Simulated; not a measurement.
A 16-atom cell of Zn(O,S) started in the wurtzite structure, site fractions O 0.500, S 0.500, short-range order 0.00 in the first shell of the mixed sites (0 is random, a negative value favours unlike neighbours), space group Pca2_1 at the end, an ordered arrangement that its symmetry holds. The mixed sublattice has 8 sites.

The mixing enthalpy is taken against the end members in the wurtzite type (which need not be the stable form of ZnS), relaxed in the same cell and mesh.

All values below come from PBE (plane waves to 420 eV, PAW). Scalar-relativistic, without spin–orbit coupling; PBE gaps are too small against experiment. Its k-point mesh 3×4×4, Fermi–Dirac width 0.01 eV.

```csv
cell,energy at zero smearing (eV),PBE gap (eV)
ZnO,-31094.767,0.743
ZnS,-33781.825,2.081
Zn2OS,-32437.339,1.273
```

Q: Work out the mixing enthalpy per mixed site and the interaction parameter Ω of a regular solution, and the gap bowing b.

A: With x = 4/8 of the second end member, ΔH = [-32437.339 − 4/8 × (-31094.767) − 4/8 × (-33781.825)] / 8 = 120 meV against the separate end members. Ω = ΔH / x(1 − x) = 479 meV. b = [0.500 × 0.743 + 0.500 × 2.081 − 1.273] / x(1 − x) = 0.6 eV, from this one cell.
